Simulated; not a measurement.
## A self-consistent single point of GaN (P6_3mc, 8 atoms in the cell) with the unnamed code

Method of the run: PBE, harder PAW files (source: dft) (plane waves; the unnamed code).

Input:

Unnamed-code input:
```yaml
# GaN
crystal:
  lattice:
    - [3.122165, 0.000000, 0.000000]
    - [-1.561082, 2.703873, 0.000000]
    - [0.000000, 0.000000, 10.221166]
  atoms:
    - { symbol: Ga, position: [0.000000, 0.000000, 0.000000] }
    - { symbol: Ga, position: [0.000000, 0.000000, 0.500000] }
    - { symbol: Ga, position: [0.666667, 0.333333, 0.750180] }
    - { symbol: Ga, position: [0.333333, 0.666667, 0.250180] }
    - { symbol: N, position: [0.000000, 0.000000, 0.812160] }
    - { symbol: N, position: [0.000000, 0.000000, 0.312160] }
    - { symbol: N, position: [0.666667, 0.333333, 0.563290] }
    - { symbol: N, position: [0.333333, 0.666667, 0.063290] }
basis:
  ecutwfc: 75.0 Ry
kpoints:
  mp_grid: { grid: [6, 6, 2] }
hamiltonian:
  xc: pbe
  pseudopotentials: { kind: paw, source: dft }
scf:
  occupations: { method: methfessel_paxton, width: 0.0037 Ry }
output:
  forces: true
  eigenvalues: true
  stress: true
```

Output, abridged:

```
WARN the atoms were moved onto the symmetric positions of the space group found under crystal.symmetry.tolerance 1.0e-5 (fractional …
WARN dft: RAYON_NUM_THREADS=1 ignored (pool sized by the plan → 1); use --threads N
Pseudopotentials: kind: paw
Pseudopotential: Ga, paw, valence charge 21
Pseudopotential: N, paw, valence charge 5
Crystal: 8 atoms, lattice volume = 86.286 Å³
Basis set: ecut = 1020.42698422455 eV, 6335 PW (Γ), exchange–correlation on 80×80×240 points (8 copies of the dense FFT grid, shifted against one another)
Bands: 63, of which v1, the nominal top of the filled ones, is band 52 counted from 1 (51 counted from 0)
Symmetry: 12 space group operations
Space group: P63mc (ITA 186), of the structure as read, at distance tolerance 4.4e-5 Å
k-points: 14 of 72
Initial density: superposition of atomic densities (chi_scale 0.1, normalization cell, long waves kept (reshape's long-wave potential 0.00 eV rms))
Initial wavefunctions: pseudopotential atomic-orbital guess
Eigensolver: davidson
Functional: x = pbe(κ = 0.804, μ = 0.2195149727645171), c = pbe(β = 0.06672455060314922)
SCF iter   1: F=—  HF=-35197.718721 eV  |F-HF|=—  |Δ(HF+E_count)|=         —  Δρ=1.10e-1  dr2=9.94e0  ethr=3.10e-3  ⟨swp⟩=5.1  Hψ=3793  notcnv=0  defer=1
all-band conjugate gradients solve this SCF's bands
preconditioner: auto → Resta (q_TF=auto, 2.815 Å⁻¹)
SCF iter   2: F=—  HF=-35195.316367 eV  |F-HF|=—  |Δ(HF+E_count)|=    2.40e0  S|Δr|=    0.00e0  Δρ=3.76e-2  dr2=9.43e-1  ethr=3.10e-3  ⟨swp⟩=3.4  Hψ=1711  notcnv=0  defer=70
SCF iter   3: F=—  HF=-35195.181877 eV  |F-HF|=—  |Δ(HF+E_count)|=   1.34e-1  S|Δr|=    0.00e0  Δρ=1.77e-2  dr2=2.00e-1  ethr=9.07e-4  ⟨swp⟩=2.0  Hψ=1021  notcnv=0  defer=70
SCF iter   4: F=—  HF=-35195.184180 eV  |F-HF|=—  |Δ(HF+E_count)|=   2.30e-3  S|Δr|=    0.00e0  Δρ=8.61e-3  dr2=2.10e-2  ethr=1.92e-4  ⟨swp⟩=3.1  Hψ=1465  notcnv=0  defer=70
SCF iter   5: F=—  HF=-35195.180682 eV  |F-HF|=—  |Δ(HF+E_count)|=   3.50e-3  S|Δr|=    0.00e0  Δρ=1.98e-3  dr2=1.70e-3  ethr=2.02e-5  ⟨swp⟩=2.0  Hψ=1571  notcnv=0  defer=70
SCF iter   6: F=—  HF=-35195.182706 eV  |F-HF|=—  |Δ(HF+E_count)|=   2.02e-3  S|Δr|=    0.00e0  Δρ=2.67e-4  dr2=3.93e-5  ethr=1.63e-6  ⟨swp⟩=2.2  Hψ=1521  notcnv=0  defer=70
SCF iter   7: F=—  HF=-35195.182755 eV  |F-HF|=—  |Δ(HF+E_count)|=   4.96e-5  S|Δr|=    0.00e0  Δρ=5.33e-5  dr2=1.83e-6  ethr=3.78e-8  ⟨swp⟩=2.0  Hψ=1465  notcnv=0  defer=70
SCF iter   8: F=—  HF=-35195.182759 eV  |F-HF|=—  |Δ(HF+E_count)|=   3.51e-6  S|Δr|=    0.00e0  Δρ=3.54e-5  dr2=6.14e-7  ethr=1.76e-9  ⟨swp⟩=2.0  Hψ=1316  notcnv=0  defer=70
SCF iter   9: F=-35195.182759 eV  HF=-35195.182759 eV  |F-HF|=1.74e-8  |Δ(HF+E_count)|=   3.56e-8  S|Δr|=    0.00e0  Δρ=1.02e-5  dr2=5.41e-8  ethr=9.62e-11  ⟨swp⟩=11.6  Hψ=5537  notcnv=0
SCF 1 converged in 9 iterations: F = -35195.182759 eV  dr2 = 5.41e-8
SCF converged after 9 iterations
Stability not checked (fill_not_monotonic)
Free energy (F): -35195.182759 eV
Harris-Foulkes:  -35195.182759 eV  (|F-HF|=1.74e-8)
Internal energy: -35195.182759 eV  (E = F + TS)
E sigma→0 (E₀):  -35195.182759 eV
Fermi energy:    13.177958 eV
Step filling:    the computed levels leave a gap of 2.1867 eV = 43.4 smearing widths
--- Per-component energies (eV) ---
  E_band       = -2833.591243
  E_kinetic    = 3828.175320
  E_local      = -34636.092524  (includes V_loc(G=0)·N_el)
  E_nonlocal   = 7304.827222
  E_hartree    = 13007.493629
  E_xc         = -932.941671
  E_vxc        = -1198.353699  (∫ρ·V_xc dr)
  E_paw        = -8750.102022  (= ΣΔE_a)
  E_vpaw       = -4147.147903  (= ΣTr[D̂ρ^β])
  E_aug_tail   = 0.000481  (compensation charges beyond the density's cutoff)
  E_ewald      = -15016.543194
  E_smearing   = 0.000000  (= −TS)
  E_closure    = 0.000000  (closes the sum)
  Σ components = -35195.182759   (vs F -35195.182759, Δ=0.00e0)
--- Forces (eV/Å), atoms counted from 1 ---
  atom   1  Ga     0.00000000     0.00000000     0.06219608
  atom   2  Ga    -0.00000000    -0.00000000     0.06219608
  atom   3  Ga     0.00000000     0.00000000    -0.01504382
  atom   4  Ga    -0.00000000    -0.00000000    -0.01504382
  atom   5  N     -0.00000000    -0.00000000     0.14893197
  atom   6  N      0.00000000     0.00000000     0.14893197
  atom   7  N      0.00000000     0.00000000    -0.19606925
  atom   8  N      0.00000000    -0.00000000    -0.19606925
  max |Σ_I F_I| component: 3.00e-5 eV/Å
--- Stress (GPa, compression-positive) ---
       18.136183       0.000000      -0.000000
        0.000000      18.136183      -0.000000
       -0.000000      -0.000000      17.305684
  P = ⅓ Tr σ = 17.8594 GPa (178.594 kbar)
  The stress holds the Pulay correction. Without it, at fixed plane waves, as pw.x and ABINIT print it: P = 17.8531 GPa
--- Band table (eV; the first three rows and the last of 14) ---
  k-point 0: bands = ["-129.9744", "-129.9744", "-129.9529", "-129.9529", "-80.7185", "-80.7185", "-80.7185", "-80.7185", "-80.7183", "-80.7183", "-80.6982", "-80.6981", "-80.6960", "-80.6960", "-80.6960", "-80.6960", "-4.3977", "-3.7995", [...]
  k-point 1: bands = ["-129.9744", "-129.9744", "-129.9529", "-129.9529", "-80.7185", "-80.7185", "-80.7185", "-80.7185", "-80.7183", "-80.7183", "-80.6982", "-80.6982", "-80.6960", "-80.6960", "-80.6960", "-80.6960", "-4.2080", "-4.2080", [...]
  k-point 2: bands = ["-129.9744", "-129.9744", "-129.9529", "-129.9529", "-80.7189", "-80.7189", "-80.7186", "-80.7186", "-80.7183", "-80.7183", "-80.6981", "-80.6981", "-80.6964", "-80.6964", "-80.6961", "-80.6961", "-4.1111", "-3.6112", [...]
  k-point 13: bands = ["-129.9744", "-129.9744", "-129.9528", "-129.9528", "-80.7197", "-80.7197", "-80.7196", "-80.7196", "-80.7182", "-80.7182", "-80.6980", "-80.6980", "-80.6972", "-80.6972", "-80.6971", "-80.6971", "-3.1674", "-3.1674", [...]
```

The run converged in 9 iterations.

The starting cell was generated: these elements placed on a structure prototype, without a prior relaxation; it need not be a known phase or ordering of this composition. Its lattice was rescaled by a random factor within 2.5 % of one. With a pressure of about 18 GPa the cell is away from its equilibrium volume at this level. The unnamed code's pressure includes its estimate of the finite-basis (Pulay) stress.
